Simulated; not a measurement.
**Point defects in Ag**

Start from an 8-atom supercell of Ag in the fcc (Cu type) structure (space group Fm-3m, No. 225; a = 4.0548 Å) at its relaxed geometry.

One neutral defect a cell, atoms relaxed at fixed cell.

Level of theory: PBEsol, no spin-orbit coupling, earlier PAW set.

| variant | largest displacement of a host atom from its site in the perfect cell | pressure |
|---|---|---|
| perfect supercell | – | -0.1 GPa |
| Zn on a Ag site | 0.00 Å | -2.1 GPa |
| Co on a Ag site | 0.00 Å | ? |
| Ag vacancy, symmetric start | 0.00 Å | -3.8 GPa |
| Li interstitial (started 2.03 Å from the nearest host atom) | ? | ? |
| Ag interstitial (started 1.72 Å from the nearest host atom) | 0.62 Å | ? |

Problem. Complete the table.

Solution. 
- Co on a Ag site, pressure: -4.3 GPa
- Li interstitial (started 2.03 Å from the nearest host atom), largest displacement of a host atom from its site in the perfect cell: 0.12 Å
- Li interstitial (started 2.03 Å from the nearest host atom), pressure: 14.3 GPa
- Ag interstitial (started 1.72 Å from the nearest host atom), pressure: 45.5 GPa

The cell with Co was run spin-polarised and kept a moment of 1.7 μB, the others without spin; other magnetic states were not ruled out. The cell is small, so the values are those of an ordered compound at a high defect concentration; dilute-limit values will differ. With a substituted atom or a vacancy, every host atom of this cell sits on an inversion centre, so the displacements of 0.00 Å follow from the cell's symmetry; in a larger cell the neighbours can relax. Defects with a symmetric start kept the site's symmetry and may sit on a saddle; the others started slightly shaken.
